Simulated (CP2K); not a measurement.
Worked example: zone-centre phonon calculation of Pb (Im-3m, 1 atom in the cell) in CP2K.

Method of the run: LDA (Pade form), GPW, DZVP-MOLOPT-SR-GTH basis, GTH-PADE potentials (GTH_POTENTIALS) in CP2K 2026.2.

```xyz
1
Lattice="3.4289 0.0000 0.0000 -1.1430 3.2328 0.0000 -1.1430 -1.6164 2.7997" Properties=species:S:1:pos:R:3 pbc="T T T"
Pb     0.0000     0.0000     0.0000
```

Reference input (self-consistent single point, DFT PBEsol, GPW, DZVP-MOLOPT-SR-GTH basis, GTH-PBE potentials (GTH_POTENTIALS)): CUTOFF = 400 Ry; REL_CUTOFF = 50 Ry; SMEAR/METHOD = FERMI_DIRAC; ELECTRONIC_TEMPERATURE = 1160.45 K; KPOINTS/SCHEME = MONKHORST-PACK 15 15 15; XC_FUNCTIONAL = PBE:PBESOL; Pb/BASIS_SET = DZVP-MOLOPT-SR-GTH-q4; Pb/POTENTIAL = GTH-PBE-q4; METHOD = GPW; EPS_DEFAULT = 1e-10; NGRIDS = 4; SCF_GUESS = ATOMIC. This run's input differs from it in these lines:

```diff
@@ -2,3 +2,3 @@
   PROJECT bulk
-  RUN_TYPE ENERGY_FORCE
+  RUN_TYPE VIBRATIONAL_ANALYSIS
   PRINT_LEVEL MEDIUM
@@ -7,3 +7,2 @@
   METHOD Quickstep
-  STRESS_TENSOR ANALYTICAL
   &DFT
@@ -14,2 +13,3 @@
       EPS_DEFAULT 1E-10
+      EXTRAPOLATION USE_GUESS
     &END QS
@@ -22,3 +22,3 @@
       SCF_GUESS ATOMIC
-      EPS_SCF 1E-7
+      EPS_SCF 1E-8
       MAX_SCF 100
@@ -43,6 +43,3 @@
     &XC
-      &XC_FUNCTIONAL
-        &PBE
-          PARAMETRIZATION PBESOL
-        &END PBE
+      &XC_FUNCTIONAL PADE
       &END XC_FUNCTIONAL
@@ -50,12 +47,2 @@
     &PRINT
-      &MO
-        EIGENVALUES T
-        OCCUPATION_NUMBERS T
-        NDIGITS 8
-        FILENAME mo
-        &EACH
-          QS_SCF 0
-        &END EACH
-        ADD_LAST NUMERIC
-      &END MO
       &MULLIKEN ON
@@ -77,3 +64,3 @@
       BASIS_SET DZVP-MOLOPT-SR-GTH-q4
-      POTENTIAL GTH-PBE-q4
+      POTENTIAL GTH-PADE-q4
     &END KIND
@@ -83,6 +70,13 @@
     &END FORCES
-    &STRESS_TENSOR ON
-    &END STRESS_TENSOR
   &END PRINT
 &END FORCE_EVAL
+&VIBRATIONAL_ANALYSIS
+  DX 0.01
+  FULLY_PERIODIC T
+  NPROC_REP 1
+  &PRINT
+    &PROGRAM_RUN_INFO ON
+    &END PROGRAM_RUN_INFO
+  &END PRINT
+&END VIBRATIONAL_ANALYSIS
```

The program printed (abridged):

```
 GLOBAL| Method name                                                        CP2K
 GLOBAL| Project name                                                       bulk
 GLOBAL| Run type                                           VIBRATIONAL_ANALYSIS

 CELL| Volume [angstrom^3]:                                            31.033576
   [... lines left out ...]
 VIB|                                     Total energy:          -3.647588322883
 VIB|    ATOM                            X                Y                Z
 VIB|      Pb                     -0.000000000     -0.000000000     -0.000000000
 VIB| REPLICA Nr.    1- Energy and Forces for particle:    1  coordinate: Y - DY
 VIB|                                     Total energy:          -3.647588322882
 VIB|    ATOM                            X                Y                Z
 VIB|      Pb                     -0.000000000     -0.000000000     -0.000000000
 VIB| REPLICA Nr.    1- Energy and Forces for particle:    1  coordinate: Z - DZ
 VIB|                                     Total energy:          -3.647588322883
 VIB|    ATOM                            X                Y                Z
 VIB|      Pb                     -0.000000000     -0.000000000     -0.000000000
 VIB|
  Minimum Structure - Energy and Forces:
 VIB|                                     Total energy:          -3.647588322880
 VIB|    ATOM                            X                Y                Z
 VIB|      Pb                     -0.000000000      0.000000000     -0.000000000

 VIB| Hessian (before multiplying by 1E6/(sqrt(mass_i)*sqrt(mass_j)))

                   1             2             3
     1 Pb  -1.453403E-08 -6.156417E-09 -1.050748E-08
     2 Pb  -6.062653E-09 -1.898737E-08 -1.485973E-08
     3 Pb  -1.050056E-08 -1.485205E-08 -3.594524E-08

 VIB| Hessian in cartesian coordinates (mass weighted)

                   1             2             3
     1 Pb  -3.848011E-08 -1.629965E-08 -2.781947E-08
     2 Pb  -1.605140E-08 -5.027071E-08 -3.934241E-08
     3 Pb  -2.780115E-08 -3.932208E-08 -9.516814E-08

 VIB| Cartesian Low frequencies ---
 VIB| -1.2944442E-07 -2.7456810E-08 -2.7017731E-08

 VIB| Eigenvectors before removal of rotations and translations

                   1             2             3
     1 Pb   3.340877E-01  2.616587E-01  9.054944E-01
     2 Pb   4.736942E-01  7.839431E-01 -4.013067E-01
     3 Pb   8.148614E-01 -5.629991E-01 -1.379596E-01
 VIB| No further vibrational info. Detected a single atom
```

The run finished, but gives no vibrational frequencies: with one atom in the cell, the only zone-centre modes are the three acoustic ones, which are zero by translation. The tiny Hessian entries and their signs are numerical noise and say nothing about stability. 

The starting cell comes from a database of computed structures (which also holds hypothetical and non-ambient phases and stackings; this one is body-centred cubic, while lead at ambient conditions is face-centred cubic), without a prior relaxation at this level. Values carry the incompleteness of an atom-centred basis.

Cost on one core of a shared machine: roughly 4 min.
